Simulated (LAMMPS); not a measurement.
MD from the crystal across the composition of CeO2 (fluorite) with a share x of Ce sites La and one O vacancy for every two La, which keeps the cell neutral; all at 2000 K and zero pressure. Enthalpies count from separated ions, not from atoms or elements.

Model: classical MD, Buckingham potential of Lewis and Catlow, J. Phys. C 18, 1149 (1985), first set, used with rigid ions (no shells), PPPM sums, short-range terms cut at 10 Å, modified for these runs by an r^-4 repulsive force inside the short-range force's maximum, run in LAMMPS.

| x | volume | state | enthalpy | self-diffusion coefficient of O (not corrected for cell size) | T (K) |
|---|---|---|---|---|---|
| 0.08 | 14.643 ± 0.003 Å³/atom | superionic: O diffuses in a host lattice that stays in place | -33.082 ± 0.002 eV/atom | (2.4 ± 0.3) × 10^-6 cm²/s | 2000 |
| 0.16 | 14.9723 ± 0.0007 Å³/atom | superionic: O diffuses in a host lattice that stays in place | -32.4861 ± 0.0003 eV/atom | (3.1 ± 0.1) × 10^-6 cm²/s | 2000 |
| 0.3 | 15.583 ± 0.004 Å³/atom | superionic: O diffuses in a host lattice that stays in place | -31.378 ± 0.002 eV/atom | (2.3 ± 0.1) × 10^-6 cm²/s | 2000 |

Caution: the potential ionic pair potential lewis1985a is fitted to static crystal properties with a polarisable anion, which is rigid here.

Caution: the random arrangement on this lattice is imposed, and need not be a phase that exists in equilibrium.

Caution: a run this short can hold a crystal over, or a liquid under, the potential's own melting point, which these runs don't give.

States go by the mean squared displacement: a species diffuses where it passes 1.5 Å², still rises and gives D over 1e-6 cm²/s; a crystal has left its structure where atoms lie 0.35 Å off their sites on average or a cubic box changes its shape by 3 %, or the axial ratios of another lie 8 % off the starting cell's, which the potential's own relaxation can also do.

Errors of D are the spread over four groups of atoms in one short run; a floor of about 5 %, a picked value, is safer.

Errors shown are sampling errors alone.
